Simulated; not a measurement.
# InP/MgS (001) superlattice on InP, mixed-cation interfaces in a 2x1 pattern (MgS held in this type, which need not be the stable form)

A (001) superlattice of 6 double layers of InP and 6 of MgS (both in the zinc blende type), in-plane lattice that of InP; at each interface one plane holds the two cations half and half, in a 2x1 pattern; the cell holds Mg12In12P12S12 (MgS held in this type, which need not be the stable form). Offsets are the edge of MgS less that of InP.

Values marked by level come from PBE (plane waves to 420 eV, PAW); r2SCAN (plane waves to 500 eV, PAW); HSE06 (plane waves to 420 eV, PAW). Geometries and values that name no level are of the first. No spin–orbit coupling; PBE gaps are too small against experiment. Its k-point mesh 3×6×1, Fermi–Dirac width 0.01 eV. HSE06 ran on meshes of its own (5×5×4); its edges and gaps are taken over the mesh and over extra points off it, mostly where PBE has its edges.

```
Property                                                                                Value
----------------------------------------------------------------------  ---------------------
period                                                                                33.84 Å
in-plane lattice vector                                                               8.429 Å
strain of bulk MgS held on this lattice, in plane and along the normal  +4.60 %, then -7.12 %
PBE gap of the superlattice over the mesh and listed points off it                    0.70 eV
r2SCAN gap of the superlattice over the mesh and listed points off it                 1.11 eV
valence offset, MgS less InP (PBE)                                                   -1.76 eV
valence offset, MgS less InP (HSE06 edges on the PBE line-up)                        -2.07 eV
```

```xyz
48
Lattice="8.4295 0.0000 0.0000 0.0000 4.2147 0.0000 0.0000 0.0000 33.8352" Properties=species:S:1:pos:R:3 pbc="T T T"
Mg     0.0000     0.0000    33.6329
In     4.2147     0.0000     0.1345
P      2.0133     0.0000     1.3371
P      6.4162     0.0000     1.3371
In     2.1113     2.1074     2.8328
In     6.3182     2.1074     2.8328
P      0.0000     2.1074     4.3191
P      4.2147     2.1074     4.3216
In     0.0000     0.0000     5.8067
In     4.2147     0.0000     5.8085
P      2.1062     0.0000     7.2953
P      6.3233     0.0000     7.2953
In     2.1089     2.1074     8.7847
In     6.3206     2.1074     8.7847
P      0.0000     2.1074    10.2700
P      4.2147     2.1074    10.2738
In     0.0000     0.0000    11.7605
In     4.2147     0.0000    11.7625
P      2.1104     0.0000    13.2489
P      6.3191     0.0000    13.2489
In     1.9939     2.1074    14.7375
In     6.4356     2.1074    14.7375
P      0.0000     2.1074    16.3042
P      4.2147     2.1074    16.1494
Mg     0.0000     0.0000    17.6195
In     4.2147     0.0000    17.5693
S      2.1171     0.0000    19.0907
S      6.3124     0.0000    19.0907
Mg     2.1253     2.1074    20.4093
Mg     6.3042     2.1074    20.4093
S      0.0000     2.1074    21.7095
S      4.2147     2.1074    21.7530
Mg     0.0000     0.0000    23.0427
Mg     4.2147     0.0000    23.0728
S      2.0972     0.0000    24.3789
S      6.3323     0.0000    24.3789
Mg     2.0962     2.1074    25.7047
Mg     6.3333     2.1074    25.7047
S      0.0000     2.1074    27.0444
S      4.2147     2.1074    27.0073
Mg     0.0000     0.0000    28.3721
Mg     4.2147     0.0000    28.3318
S      2.1256     0.0000    29.6730
S      6.3039     0.0000    29.6730
Mg     2.1003     2.1074    30.9996
Mg     6.3292     2.1074    30.9996
S      0.0000     2.1074    32.2802
S      4.2147     2.1074    32.3494
```
